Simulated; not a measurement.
Structure of amorphous Al₂₈O₄₂ (periodic cell):

```xyz
70
Lattice="9.1575 -0.4361 -0.1048 -0.4361 9.8765 0.1501 -0.1048 0.1501 9.1191" Properties=species:S:1:pos:R:3 pbc="T T T"
Al     5.5916     1.8210     8.6467
Al     0.5827     6.1269     1.5983
Al     6.1593     6.8534     3.8978
Al     8.1796     2.0866     8.6014
Al     1.6670     2.1857     8.3559
Al     8.4194     8.3199     2.5320
Al     8.7542     7.0236     5.7628
Al     2.0819     9.1700     4.3985
Al     3.6830     5.9545     1.9816
Al     8.4033     4.6371     4.1156
Al     0.4828     3.0644     2.1977
Al     6.0594     6.6018     7.2358
Al     3.3746     9.7367     8.2242
Al     3.6856     2.5532     1.7474
Al     3.8194     4.4952     8.2698
Al     8.3438     7.6037     8.9297
Al     6.5875     4.0441     6.4029
Al     2.3928     7.1214     8.4326
Al     0.7724     0.1650     6.6400
Al     3.6650     7.3792     5.8636
Al     2.0674     2.1351     4.5072
Al     6.7804     1.0042     2.4197
Al     1.6381     4.8541     6.1997
Al     5.6957     8.2889     1.0482
Al     5.4044     3.7118     3.5601
Al     1.4799     9.6029     1.2419
Al     5.0430     1.3806     5.3822
Al     8.1603     1.6053     4.7529
O      2.2411     3.7928     7.6863
O      4.9050     1.0747     7.1333
O      8.3565     1.7416     2.9592
O      2.0830     6.4138     2.3490
O      0.6039     6.7061     8.9162
O      2.4552     8.5079     0.2837
O      2.6215     6.1867     6.7643
O      2.7029     1.2949     0.7071
O      0.4136     5.9087     5.2949
O      5.2319     5.0022     7.3484
O      4.5206     2.9500     0.1319
O      3.3861     0.9227     4.6574
O      2.0581     3.7324     5.0271
O      6.4209     7.5001     8.7939
O      2.3021     0.7081     7.4203
O      0.5850     1.2615     5.1279
O      0.5391     2.9938     0.4496
O      5.4026     7.0253     5.5582
O      5.2733     2.0822     2.6635
O     -0.0426     4.7201     2.6018
O      6.6237     5.0545     3.7464
O      7.0800     1.5144     0.6946
O      5.2224    -0.1614     0.2726
O      6.5798     0.8025     4.6036
O      5.2930     3.1919     5.2559
O      8.4077     8.1848     7.1917
O      1.0228     8.6619     5.7091
O      3.5702     5.7707     0.1833
O     -0.2218     9.4103     0.8014
O      2.0745     2.5083     2.7497
O      0.0272     1.6132     7.6085
O      7.4762     5.7472     6.5593
O      8.3350     6.7639     1.6254
O      3.3666     8.0632     4.3333
O      4.1069     4.3025     2.5272
O      7.9816     3.3049     5.2448
O      6.7434     9.1045     2.3125
O      6.8727     2.8417     7.6813
O      7.8411     7.4960     4.1720
O      3.7321     8.1846     7.4289
O      1.0199     9.3385     2.9727
O      5.1374     7.0265     2.3250
```

All values below come from PBE, scalar-relativistic without spin-orbit coupling (plane waves to 420 eV, PAW).

A CHGNet melt-quench gave the starting glass, which DFT then relaxed. O atoms were pushed apart under 1.9 Å during the dynamics, to hinder bonds among them. The hot cell started wider than the set density and was brought back towards it in steps. It is the lowest in DFT energy of 2 quenches. It is a model cell: composition and starting density were chosen by hand, and all elements were melted together. No dispersion term was used. Its density started from a set value of 2.88 and ended at 2.88 g/cm³. Cooling (nominally 690 K/ps over its main leg) ran many orders faster than in experiment, which tends to leave more defects and strain. One small periodic cell is one sample of the glass; other quenches scatter about these values. The volume was held where the preparation left it and the shape relaxed, at a PBE pressure of -1.3 GPa (tension). Stress components on the final sampling reach 1.4 GPa.

Neighbours within Al-Al 2.66 Å, Al-O 2.28 Å, O-O 1.58 Å count as bonded. Two cations that share two anions don't count as bonded, nor two that share one unless they lie closer than Al-Al 2.59 Å.

Question: Give the coordination numbers, mean bond lengths and angles.

Answer: 
```
Property                                                           Value
---------------------------------  -------------------------------------
Mean coordination of Al by anions            4.39 (17 with 4, 11 with 5)
Mean coordination of O                        2.93 (3 with 2, 39 with 3)
Mean Al-O bond                     1.839 Å (spread 0.075 Å, 123 counted)
Bond angle at Al                               mean 108.0°, spread 21.0°
Bond angle at O                                mean 117.4°, spread 15.3°
```

Question: Which atoms depart from the most common coordination of their element?

Answer: Al1 has 5 (O50 1.82 Å, O30 1.82 Å, O39 1.84 Å, O66 1.90 Å, O51 2.03 Å); Al5 has 5 (O29 1.83 Å, O43 1.86 Å, O59 1.89 Å, O36 1.89 Å, O45 1.98 Å); Al6 has 5 (O61 1.80 Å, O65 1.86 Å, O69 1.88 Å, O67 1.92 Å, O57 2.02 Å); Al7 has 5 (O37 1.84 Å, O55 1.87 Å, O54 1.87 Å, O67 1.89 Å, O60 1.97 Å); Al13 has 5 (O68 1.78 Å, O43 1.85 Å, O51 1.86 Å, O30 1.89 Å, O34 1.90 Å); Al14 has 5 (O39 1.86 Å, O47 1.89 Å, O58 1.90 Å, O36 1.91 Å, O63 1.96 Å); Al16 has 5 (O57 1.83 Å, O54 1.83 Å, O42 1.93 Å, O61 1.94 Å, O33 1.95 Å); Al17 has 5 (O66 1.78 Å, O38 1.91 Å, O60 1.93 Å, O53 1.93 Å, O64 1.96 Å); Al18 has 5 (O34 1.82 Å, O56 1.83 Å, O33 1.90 Å, O35 1.93 Å, O68 1.98 Å); Al19 has 5 (O43 1.80 Å, O54 1.86 Å, O44 1.88 Å, O55 1.88 Å, O59 1.89 Å); Al22 has 5 (O31 1.82 Å, O50 1.82 Å, O65 1.84 Å, O47 1.87 Å, O52 2.20 Å); O32 has 2 (Al2 1.70 Å, Al9 1.70 Å); O41 has 2 (Al23 1.68 Å, Al21 1.68 Å); O62 has 2 (Al8 1.70 Å, Al20 1.70 Å).

Question: List the pairs of like atoms that count as bonded by the rules above.

Answer: There are none by these rules.

Question: What Bader charges do the atoms carry, from a run on the zone centre alone?

Answer: Means (range): Al +2.53 e (+2.51 to +2.54), O -1.68 e (-1.70 to -1.64).
| atom | charge (e) |
|---|---|
| Al1 | +2.53 |
| Al2 | +2.51 |
| Al3 | +2.53 |
| Al4 | +2.52 |
| Al5 | +2.53 |
| Al6 | +2.53 |
| Al7 | +2.54 |
| Al8 | +2.52 |
| Al9 | +2.53 |
| Al10 | +2.52 |
| Al11 | +2.53 |
| Al12 | +2.52 |
| Al13 | +2.54 |
| Al14 | +2.54 |
| Al15 | +2.53 |
| Al16 | +2.53 |
| Al17 | +2.54 |
| Al18 | +2.53 |
| Al19 | +2.54 |
| Al20 | +2.51 |
| Al21 | +2.52 |
| Al22 | +2.54 |
| Al23 | +2.52 |
| Al24 | +2.52 |
| Al25 | +2.51 |
| Al26 | +2.52 |
| Al27 | +2.53 |
| Al28 | +2.52 |
| O29 | -1.69 |
| O30 | -1.69 |
| O31 | -1.70 |
| O32 | -1.64 |
| O33 | -1.68 |
| O34 | -1.69 |
| O35 | -1.70 |
| O36 | -1.69 |
| O37 | -1.68 |
| O38 | -1.68 |
| O39 | -1.69 |
| O40 | -1.70 |
| O41 | -1.65 |
| O42 | -1.69 |
| O43 | -1.68 |
| O44 | -1.70 |
| O45 | -1.69 |
| O46 | -1.70 |
| O47 | -1.68 |
| O48 | -1.70 |
| O49 | -1.70 |
| O50 | -1.69 |
| O51 | -1.67 |
| O52 | -1.67 |
| O53 | -1.69 |
| O54 | -1.68 |
| O55 | -1.68 |
| O56 | -1.70 |
| O57 | -1.68 |
| O58 | -1.69 |
| O59 | -1.68 |
| O60 | -1.67 |
| O61 | -1.68 |
| O62 | -1.65 |
| O63 | -1.68 |
| O64 | -1.70 |
| O65 | -1.69 |
| O66 | -1.69 |
| O67 | -1.68 |
| O68 | -1.68 |
| O69 | -1.69 |
| O70 | -1.68 |
